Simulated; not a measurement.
The starting structures come from a database of crystals and need not be the phases stable at ambient conditions.

Given:

```xyz
12
Lattice="3.3880 0.0000 0.0000 0.0000 6.5892 0.0000 0.0000 0.0000 5.6327" Properties=species:S:1:pos:R:3 pbc="T T T"
Zr     2.5410     5.8748     4.2332
Zr     0.8470     0.7144     1.3995
Zr     0.8470     2.5802     4.2159
Zr     2.5410     4.0090     1.4169
O      0.8470     4.3439     5.5089
O      2.5410     2.2453     0.1238
O      2.5410     1.0493     2.9402
O      0.8470     5.5400     2.6926
O      0.8470     0.5041     4.8483
O      2.5410     6.0851     0.7844
O      2.5410     3.7987     3.6008
O      0.8470     2.7905     2.0320
```

Space group of this cell: Pnma. The cell is taken as given; by r2SCAN its mean pressure is -9.0 GPa.

These are r2SCAN (plane waves, PAW) values and carry that method's errors.

The current runs along the normal of the first two printed vectors; no spin-orbit coupling. Scaled by the factor s: the length along the current (ions clamped). Meshes 10×6×6 and 10×6 across the current in all rows.

| s | mean pressure (GPa) | band gap (eV) |
|---|---|---|
| 0.97 | -0.9 | 3.64 |
| 1.00 | -9.0 | 3.37 |
| 1.03 | -15.6 | ? |

**Question.** Take the slope of the band gap against ln s from the two given rows, extrapolate to s = 1.03, and say what the run there gives.

**Answer.** Slope = (3.64 − 3.37) / ln 0.97 = -8.86 eV. The line gives 3.37 + (-8.86) × ln 1.03 = 3.11 eV. The run gives 3.09 eV, which is on the line to about the rounding of the table: the gap is close to linear in ln s over this range.
